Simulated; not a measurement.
Base system: PbSe in the rock salt structure (space group Fm-3m, No. 225).

```yaml
crystal:
  lattice:
    - [0.00000, 3.08888, 3.08888]
    - [3.08888, 0.00000, 3.08888]
    - [3.08888, 3.08888, 0.00000]
  atoms:
    - { symbol: Se, position: [0.00000, 0.00000, 0.00000] }
    - { symbol: Pb, position: [0.50000, 0.50000, 0.50000] }
```

Cartesian axes are those of the cell as printed.

Level of theory: r2SCAN (PAW; 500 eV plane waves; without spin-orbit coupling).

Before the change:

| Item | Result |
|---|---|
| Valley order | L along ⟨111⟩ 0.66 eV; a point along ⟨110⟩, about 0.6 Å⁻¹ from Γ 1.46 eV |
| Volume per atom | 29.47 Å³ |
| Electron mass | 0.19 mₑ along k, 0.14 mₑ across (at L) |

Now apply this change: uniaxial stress, 1 GPa tension along x; all other stress components relax to zero.

Task: Estimate the effect on the valley order, volume per atom and electron mass.

Result: The valley order (the lowest conduction-band minima on the path, energy above the VBM, named in the base's zone) changes from L along ⟨111⟩ 0.66 eV; a point along ⟨110⟩, about 0.6 Å⁻¹ from Γ 1.46 eV to L along [111] 0.68 eV; a point along [011], about 0.6 Å⁻¹ from Γ 1.48 eV; the volume per atom rises by 0.20 Å³ (29.47 Å³ → 29.67 Å³); the electron mass becomes 0.20 mₑ along k, 0.14 mₑ across (at L) (base: 0.19 mₑ along k, 0.14 mₑ across (at L)).

With Pb present, leaving out spin-orbit coupling can change the band edges. The levels and masses belong to the bands next to the band gap. Load acts through the strain it causes; cell and atoms are relaxed under it. Masses are band curvatures over ±0.01 Å⁻¹ around the edge. Along k means along the line from Γ to the band edge. Stability under load was not tested beyond the relaxation.
